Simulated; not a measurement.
# How the lattice constant a of Hg₃S₂F₂ (I2₁3, No. 199; start COD 1528807) moves with the method

No measured value is used here.

| level (code) | value (Å) |
|---|---|
| LDA | 7.973 |
| PBE | 8.399 |
| PBEsol | 8.134 |
| r²SCAN | (withheld) |

Q: Complete the blanks.

A: 
- r²SCAN, value (Å): 8.182

Density-functional levels without +SOC have no spin–orbit coupling. LDA, PBE, PBEsol, r²SCAN: the relaxation could not lower the start's symmetry, so the cell can be a saddle point above a distorted one. Cutoffs differ between the levels. The program's density-functional and Hartree–Fock values are scalar-relativistic unless marked +SOC, with PAW data made under PBE.
